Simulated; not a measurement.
Starting structure for a constructed model of the (111) surface of fcc Ir, a layer of Au in place of the second plane (bottom of the slab: a bare face, its two planes held).

```
CELL_PARAMETERS angstrom
      2.73720     0.00000     0.00000
     -1.36860     2.37048     0.00000
      0.00000     0.00000    27.50000
ATOMIC_POSITIONS crystal
  Ir 0.33333 0.66667 0.29792
  Ir 0.66667 0.33333 0.37919
  Ir 0.00000 0.00000 0.46046
  Ir 0.33333 0.66667 0.54173
  Au 0.66667 0.33333 0.62190
  Ir 0.00000 0.00000 0.70208
```

Computed with PBE (plane waves to 420 eV, PAW).

Slab: 6 atoms, 11.1 Å thick at the start with caps and adatoms (thin: gaps and levels are the slab's own); k 16x16x1, smearing 0.1 eV, dipole-corrected; 2 atoms held, the rest relaxed; symmetry of the start imposed; no spin, no spin-orbit, no U. Held atoms (counted from 1): 1, 2.

Problem. Which atoms move most when this structure relaxes, how far, and what energy is gained?

Solution. the energy falls by 0.30 eV. In PBE it lies 0.04 eV a 1x1 cell over the lowest computed structure of the same composition (a layer of Au in place of the third plane). Moves over a fifth of the largest (Å, atoms counted from 1):

```csv
atom,Δx,Δy,Δz
Ir6,0.00,0.00,0.38
Au5,0.00,0.00,0.17
```

Path of the relaxation:

| step | E − E_final (eV) | largest force component (eV/Å) |
|---|---|---|
| 1 | 0.303 | 1.824 |
| 2 | 0.046 | 0.638 |
| 3 | 0.000 | 0.047 |
| 4 | 0.000 | 0.012 |
